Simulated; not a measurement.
Start from V in the bcc (W type) structure (space group Im-3m, No. 229; relaxed with 0.1 eV smearing).

```
CELL_PARAMETERS angstrom
     -1.49942     1.49942     1.49942
      1.49942    -1.49942     1.49942
      1.49942     1.49942    -1.49942
ATOMIC_POSITIONS crystal
  V  0.00000 0.00000 0.00000
```

Cartesian axes are those of the cell as printed.

Computed with plane-wave PAW DFT at the PBE level (unnamed code 420 eV), no SOC, earlier PAW set.

Now apply this change: uniaxial strain ε_yy = +1.32 %, all other strain components held at zero; the atoms relax in the strained cell.

Question: Predict the stress tensor and what it implies for the stiffness.

Answer: Stress of the strained cell less that of the base (GPa, compression positive):
```
   -1.8     0.0     0.0
    0.0    -3.4     0.0
    0.0     0.0    -1.8
```

Then −Δσ_ii/ε with ε = 0.0132 gives secant stiffness values (nonlinear terms included at this strain): C22 ≈ 256 GPa, C12 ≈ 134 GPa and C23 ≈ 134 GPa.

Stability against distortions was not tested. All final runs are without spin polarisation.
